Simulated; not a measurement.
A run: Ti with a change (uniaxial strain ε_zz = −2.50 %); PBE (PAW; 420 eV plane waves; spin-orbit coupling left out).

Input:

Input:
```yaml
crystal:
  lattice:
    - [2.9397807841, 0, 0]
    - [-1.469890392, 2.5459248406, 0]
    - [0, 0, 4.5376530563]
  atoms:
    - { symbol: Ti, position: [0.6666666667, 0.3333333333, 0.75] }
    - { symbol: Ti, position: [0.3333333333, 0.6666666667, 0.25] }
basis: { ecutwfc: 420, ecutrho_ratio: 4, xc_grid: 2, fft_grid_basis: typed }
kpoints: { mp_grid: { grid: [23, 23, 13] } }
hamiltonian:
  xc: pbe
  dispersion: none
  pseudopotentials: { kind: paw }
scf: { occupations: { method: fermi_dirac, width: 0.1 }, convergence: { dr2_threshold: 0.0000000002 } }
relax: { f_tol: 0.005, max_steps: 50 }
output: { forces: true, stress: true }
checkpoint: { write: state.ck, write_every: 1000 }
```

Output (explanatory and most iteration lines left out):

```
Relaxation: its limit of steps is 50 (relax.max_steps)
Pseudopotential: Ti, paw, valence charge 12
Crystal: 2 atoms, lattice volume = 33.962 Å³
Basis set: ecut = 420 eV, 651 PW (Γ), exchange–correlation on 40×40×64 points (8 copies of the dense FFT grid, shifted against one another)
Bands: 16, of which v1, the nominal top of the filled ones, is band 12 counted from 1 (11 counted from 0)
Symmetry: 24 space group operations
Space group: P63/mmc (ITA 194), of the structure as read, at distance tolerance 3.2e-5 Å
k-points: 392 of 6877
Functional: x = pbe(κ = 0.804, μ = 0.2195149727645171), c = pbe(β = 0.06672455060314922)
SCF iter   1: F=—  HF=-4999.357417 eV  |F-HF|=—  |Δ(HF+E_count)|=         —  Δρ=4.84e-3  dr2=4.05e-3  ethr=1.77e-3  ⟨swp⟩=4.4  Hψ=58253  notcnv=0
SCF iter   2: F=—  HF=-4999.356474 eV  |F-HF|=—  |Δ(HF+E_count)|=   9.43e-4  Δρ=2.56e-3  dr2=1.36e-3  ethr=1.69e-5  ⟨swp⟩=1.0  Hψ=10976  notcnv=0
SCF 1 converged in 6 iterations: F = -4999.356462 eV  dr2 = 9.60e-12
relax step   1: F+E_penalty+E_count = -4999.35646201 eV  Δ(F+E_penalty+E_count) = +0.000e0 eV  max|allowed force component| = 3.238e-16 eV/Å  Δτ_max = 0.0000 Å  (6 SCF iters, accepted)
SCF converged after 6 iterations
Free energy (F): -4999.356462 eV
Internal energy: -4999.282469 eV  (E = F + TS)
E sigma→0 (E₀):  -4999.319466 eV
Entropy (-TS):   -0.073993 eV (-36.996 meV/atom)
Fermi energy:    13.727712 eV
--- Forces (eV/Å), atoms counted from 1 ---
  atom   1  Ti     0.00000000     0.00000000    -0.00000000
  atom   2  Ti     0.00000000    -0.00000000     0.00000000
--- Stress (GPa, compression-positive) ---
        2.014270       0.000000       0.000000
        0.000000       2.014270       0.000000
        0.000000       0.000000       4.966492
  P = ⅓ Tr σ = 2.9983 GPa (29.983 kbar)
--- Relaxed structure (1 steps of the walk, 1 accepted, 0 SCFs on fresh bases) ---
  atoms:
    - { symbol: Ti, position: [0.6666666666666667, 0.33333333333333337, 0.7500000000000001] }
    - { symbol: Ti, position: [0.33333333333333337, 0.6666666666666667, 0.25000000000000006] }
```

Stability against distortions was not tested. All final runs are without spin polarisation. The cell was made from Ti in the hcp (Mg type) structure (space group P6_3/mmc, No. 194) by this change: uniaxial strain ε_zz = −2.50 %.
